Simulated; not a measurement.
Defect migration in cubic BaZrO3: interstitial Cu, charge state +1. The step: a concerted move, in which Cu travels most; the atom moves 2.66 Å along (0.44, -0.44, 0.00) of the unit cell; the moving atom starts with neighbours O at 1.90, O at 1.92, O at 2.22 Å and ends with O at 1.90, O at 1.92, O at 2.22 Å. DFT values are from the program (plane-wave PAW, 420 eV unless said) in a cell of 60 host sites, spin-restricted, static, with no finite-size correction. The charge state is imposed; whether it is stable for some Fermi level was not computed. Sites that were not tried may lie lower. The start lies 0.37 eV above the lowest site run (PBE). For the PBE band: the check of the saddle point's order was inconclusive.

```json
[
 {"Level": "CHGNet universal potential (has no charge state), its own band", "Forward barrier (eV)": "0.76", "Cost of the band or of the saddle's single point": "-"},
 {"Level": "PBE, the Γ point alone, band relaxed", "Forward barrier (eV)": "1.14", "Cost of the band or of the saddle's single point": "roughly 70 core-minutes"},
 {"Level": "PBE, a 2×2×2 k-point mesh shifted by half a step, same geometries", "Forward barrier (eV)": "1.01", "Cost of the band or of the saddle's single point": "around 2.3 core-minutes (rough)"},
 {"Level": "r2SCAN at 500 eV, the Γ point alone, same geometries", "Forward barrier (eV)": "1.11", "Cost of the band or of the saddle's single point": "very roughly 60 core-seconds"}
]
```

At the Γ point alone and the same geometries, HSE06 less PBE is -0.042 eV for this barrier.

The program is an electronic-structure code.
